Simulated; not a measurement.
A structure of ZrS2 on ZrS2 on ZrS2 (ZrS2 octahedral (1T); facing atoms over hollows or bridges) off equilibrium:

```
CELL_PARAMETERS angstrom
      3.64892     0.00000     0.00000
     -1.82446     3.16006     0.00000
      0.00000     0.00000    32.90000
ATOMIC_POSITIONS crystal
  S  0.66667 0.33333 0.27356
  Zr 0.00000 0.00000 0.31763
  S  0.33333 0.66667 0.36170
  S  0.00000 0.00000 0.45593
  Zr 0.33333 0.66667 0.50000
  S  0.66667 0.33333 0.54407
  S  0.33333 0.66667 0.63830
  Zr 0.66667 0.33333 0.68237
  S  0.00000 0.00000 0.72644
```

These are PBE+D3(BJ) (plane waves to 420 eV, PAW) values and carry that method's errors. Scalar-relativistic, without spin–orbit coupling. Its k-point mesh 9×9×1, Fermi–Dirac width 0.01 eV. A dipole correction is on.

What forces act on the atoms (eV/Å, in the order given)?


```tsv
atom	Fx	Fy	Fz
S1	0.000	0.000	-0.083
Zr2	0.000	0.000	0.042
S3	0.000	0.000	0.093
S4	0.000	0.000	-0.079
Zr5	0.000	0.000	0.000
S6	0.000	0.000	0.080
S7	0.000	0.000	-0.093
Zr8	0.000	0.000	-0.043
S9	0.000	0.000	0.083
```
